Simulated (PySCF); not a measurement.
PySCF 2.14.0, CAM-B3LYP/def2-svp: Cr(NMe)(S)(Cl)(Br) (C[N]=[Cr](=[S])([Cl])[Br]), 9 atoms. The geometry is a generated start, not checked to be a minimum at this level.

```yaml
task: energy
method: cam-b3lyp
basis: def2-svp
mol.max_memory: 7000 MB
mf.init_guess: minao (default)
mf.DIIS: CDIIS (default)
mf.diis_space: 8 (default)
mf.conv_tol: 1e-09 (default)
mf.grids.level: 3 (default)
basis functions (reference run): 142
grid points (reference run): 136536
```

```xyz
9

Cr     0.1678     0.8435     1.1033
N     -0.1243    -0.1132    -0.1923
C     -0.2219    -0.9067    -1.3178
H      0.7750    -1.2633    -1.6126
H     -0.8561    -1.7757    -1.1053
H     -0.6646    -0.3413    -2.1476
S      2.1735     0.7634     1.5978
Cl    -0.3144     2.8126     0.7836
Br    -0.9350    -0.0193     2.8909
```
Charge 0, spin multiplicity 1.

The reference run uses exact four-centre integrals. One run each, on a shared machine, so no times are given.

Settings tried, all else as in the reference:
- density fitting, auxbasis = def2-universal-jfit
- density fitting
- COSX exchange (sgx_fit, pjs) with fitted J, mf.with_df.grids_level_i = 1, mf.with_df.grids_level_f = 4
- COSX exchange (sgx_fit, pjs) with fitted J, mf.with_df.grids_level_i = 1, mf.with_df.grids_level_f = 1
- density fitting of J alone, exact K
- density fitting, auxbasis = autoaux
- COSX exchange (sgx_fit, pjs) with fitted J, mf.with_df.grids_level_i = 1, mf.with_df.grids_level_f = 2 (default)
- COSX exchange (sgx_fit, pjs) with fitted J, mf.with_df.grids_level_i = 1, mf.with_df.grids_level_f = 3

### Question
Sort the settings: which keep to the reference within 0.10 meV/atom in energy, and which don't?

### Answer
Within it: density fitting, auxbasis = autoaux. At the edge (between 0.75 and 1.33 times the tolerance): density fitting. Outside: COSX exchange (sgx_fit, pjs) with fitted J, mf.with_df.grids_level_i = 1, mf.with_df.grids_level_f = 2 (default); density fitting of J alone, exact K; COSX exchange (sgx_fit, pjs) with fitted J, mf.with_df.grids_level_i = 1, mf.with_df.grids_level_f = 3; COSX exchange (sgx_fit, pjs) with fitted J, mf.with_df.grids_level_i = 1, mf.with_df.grids_level_f = 4; COSX exchange (sgx_fit, pjs) with fitted J, mf.with_df.grids_level_i = 1, mf.with_df.grids_level_f = 1; density fitting, auxbasis = def2-universal-jfit.

| setting | energy against the reference |
|---|---|
| density fitting, auxbasis = autoaux | +0.065 meV/atom |
| density fitting | −0.11 meV/atom |
| COSX exchange (sgx_fit, pjs) with fitted J, mf.with_df.grids_level_i = 1, mf.with_df.grids_level_f = 2 (default) | −0.27 meV/atom |
| density fitting of J alone, exact K | −0.29 meV/atom |
| COSX exchange (sgx_fit, pjs) with fitted J, mf.with_df.grids_level_i = 1, mf.with_df.grids_level_f = 3 | −0.29 meV/atom |
| COSX exchange (sgx_fit, pjs) with fitted J, mf.with_df.grids_level_i = 1, mf.with_df.grids_level_f = 4 | −0.29 meV/atom |
| COSX exchange (sgx_fit, pjs) with fitted J, mf.with_df.grids_level_i = 1, mf.with_df.grids_level_f = 1 | −0.32 meV/atom |
| density fitting, auxbasis = def2-universal-jfit | +16000 meV/atom |

Total energies are compared; such shifts often cancel in part in energy differences. sgx_fit (COSX, pjs=True) fits J as well, so its difference is the sum of the grid's shift in exchange and the fit's in Coulomb. def2-universal-jfit is made for Coulomb alone and misses functions that exchange needs. No test of the SCF solution's stability was run. Also tried and not ranked: density fitting, auxbasis = def2-universal-jkfit (same energy as a listed run). The tolerance is a choice made for this comparison.
